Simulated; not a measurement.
# A computed series for MnGe: pressure series

Base system: MnGe (space group P2_13, No. 198; a = 4.680 Å; ferromagnetic; a cell from a computed database, its experimental status unchecked).

Cell and atoms are relaxed at each pressure.

Level of theory: PBEsol, PAW, 420 eV (no SOC), earlier PAW set.

```json
[
 {"variant": "base", "shortest interatomic distance": "2.384 Å", "largest site moment": "1.89 μB"},
 {"variant": "pressure −2 GPa", "shortest interatomic distance": "[?]", "largest site moment": "1.96 μB"},
 {"variant": "pressure −1 GPa", "shortest interatomic distance": "2.389 Å", "largest site moment": "1.93 μB"},
 {"variant": "pressure 0.3 GPa", "shortest interatomic distance": "2.382 Å", "largest site moment": "1.88 μB"},
 {"variant": "pressure 0.7 GPa", "shortest interatomic distance": "[?]", "largest site moment": "1.87 μB"},
 {"variant": "pressure 1.5 GPa", "shortest interatomic distance": "2.377 Å", "largest site moment": "1.83 μB"},
 {"variant": "pressure 3 GPa", "shortest interatomic distance": "2.368 Å", "largest site moment": "1.74 μB"},
 {"variant": "pressure 5 GPa", "shortest interatomic distance": "2.336 Å", "largest site moment": "1.07 μB"},
 {"variant": "pressure 7.5 GPa", "shortest interatomic distance": "2.329 Å", "largest site moment": "1.04 μB"},
 {"variant": "pressure 10 GPa", "shortest interatomic distance": "2.322 Å", "largest site moment": "1.02 μB"}
]
```

### Question
What belongs in the blanks?

### Answer

- pressure −2 GPa, shortest interatomic distance: 2.393 Å
- pressure 0.7 GPa, shortest interatomic distance: 2.381 Å

The magnetic state is the one reached from the starting moments; the real material's order can differ, and small cells can't hold many antiferromagnetic ones. Load acts through the strain it causes; cell and atoms are relaxed under it. No phonon test of stability was made. Competing high-pressure phases were not computed.
